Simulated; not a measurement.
ZnTe (Imm2), PBE with spin-orbit coupling, rigid bands run with an electronic-structure code: Condition of this run: uniaxial stress along [110] of 2.1 GPa (compression positive) (the target of the relaxation). band gap 1.01 eV, N_c = 6.95e17 cm⁻³ and N_v = 4.29e18 cm⁻³ at 300 K, conductivity masses along z (a = (-0.05, 2.99, 3.08) Å; b = (2.99, -0.05, 3.08) Å; c = (2.94, 2.94, 0.00) Å) of 0.0971 mₑ (electrons) and 0.461 mₑ (holes). Take k_BT = 0.02585 eV.

**Question.** What built-in voltage has an abrupt junction with N_A = 1e16 and N_D = 1e17 cm⁻³, all dopants ionised?

**Answer.** V_bi = E_g/e − (k_BT/e) ln(N_c N_v/(N_A N_D)) = 1.01 − 0.02585 × 8.00 = 0.80 V. It follows the computed gap one for one.

**Question.** What thermal injection velocity √(2k_BT/πm) limits a ballistic channel along the direction named?

**Answer.** 1.73e7 cm/s for electrons and 7.92e6 cm/s for holes, a ratio of √(m_h/m_e) = 2.18, for dilute carriers.

**Question.** Find the intrinsic carrier density and the intrinsic Fermi level.

**Answer.** n_i = √(N_c N_v) exp(−E_g/2k_BT) = 1.73e18 × exp(−19.53) = 5.7e9 cm⁻³. The level lies (k_BT/2) ln(N_v/N_c) = 24 meV from mid-gap (positive towards the conduction band). Each 0.1 eV added to the gap lowers n_i by a factor of 6.9.

Rigid, parabolic bands with the computed gap; masses take one relaxation time for all states. Geometry: cell and atoms relaxed with PBEsol.
